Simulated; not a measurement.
The starting structures come from a database of crystals and need not be the phases stable at ambient conditions.

Data:

```
NiPt
1.0
    2.70994     0.00000     0.00000
    0.00000     2.70994     0.00000
    0.00000     0.00000     3.57832
Ni Pt
1 1
Direct
  0.50000   0.50000   0.50000
  0.00000   0.00000   0.00000
```

The cell is taken as given; by PBEsol it stands under a pressure of -5.4 GPa.

Signs of the converged moments (0: under 0.4 μB), in the order of the atoms: + 0.

The collinear ferromagnetic order is imposed and was not compared with others. The moments are laid along axes of the conventional cell, in Cartesian components: c = (0.00, 0.00, 1.00); a = (1.00, 0.00, 0.00); a+b = (0.71, 0.71, 0.00). Mesh 18×18×14, Fermi-Dirac width 0.05 eV; energies are free energies at that width, and shape anisotropy is left out.

Task: Predict the easy direction and the energies of the other directions from the program with PBEsol with self-consistent spin-orbit coupling.

Result: Lowest: c. E(a) − E(c) = 0.85 meV a cell (5.2 MJ/m³); E(a+b) − E(c) = 0.85 meV a cell (5.2 MJ/m³).

Task: Take the magnetisation calculated without spin-orbit coupling, 0.38 MA/m (1.08 μB a cell; with the coupling the spin moment falls to 0.87 μB, which would raise both results). Give the anisotropy field and the hardness parameter κ = √(K/(μ₀M²)).

Result: With K ≈ 5.2 MJ/m³: μ₀H_a = 2K/M = 27 T and κ = 5.3, without thermal spin disorder.
